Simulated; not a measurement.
## (GaAs)2/(CdS)2 wurtzite (11-20) superlattice on GaAs (GaAs held in this type, which need not be the stable form)

A (11-20) superlattice of 2 layers of GaAs and 2 of CdS (both in the wurtzite type), in-plane lattice that of GaAs; the cell holds Ga4As4Cd4S4 (GaAs held in this type, which need not be the stable form).

Calculation: PBE (plane waves to 420 eV, PAW). Spin–orbit coupling is left out; PBE gaps are too small against experiment. Its k-point mesh 5×5×4, Fermi–Dirac width 0.01 eV.

```
Property                                                                                          Value
----------------------------------------------------------------------  -------------------------------
period                                                                                           8.33 Å
in-plane lattice vector                                                                         7.013 Å
strain of bulk CdS held on this lattice, in plane and along the normal  -3.51 and -2.27 %, then +3.31 %
PBE gap of the superlattice over the mesh and listed points off it                              0.62 eV
```

```yaml
crystal:
  lattice:
    - [7.01270, 0.00000, 0.00000]
    - [0.00000, 6.67414, 0.00000]
    - [0.00000, 0.00000, 8.32885]
  atoms:
    - { symbol: Ga, position: [0.00285, 0.98753, 0.00363] }
    - { symbol: As, position: [0.99066, 0.35674, 0.00446] }
    - { symbol: Ga, position: [0.66382, 0.48753, 0.00363] }
    - { symbol: As, position: [0.67601, 0.85674, 0.00446] }
    - { symbol: Ga, position: [0.50285, 0.98753, 0.23874] }
    - { symbol: As, position: [0.49066, 0.35674, 0.23792] }
    - { symbol: Ga, position: [0.16382, 0.48753, 0.23874] }
    - { symbol: As, position: [0.17601, 0.85674, 0.23792] }
    - { symbol: Cd, position: [0.99685, 0.01083, 0.48459] }
    - { symbol: S, position: [0.02129, 0.39690, 0.48658] }
    - { symbol: Cd, position: [0.66982, 0.51083, 0.48459] }
    - { symbol: S, position: [0.64538, 0.89690, 0.48658] }
    - { symbol: Cd, position: [0.49685, 0.01083, 0.75779] }
    - { symbol: S, position: [0.52129, 0.39690, 0.75580] }
    - { symbol: Cd, position: [0.16982, 0.51083, 0.75779] }
    - { symbol: S, position: [0.14538, 0.89690, 0.75580] }
```
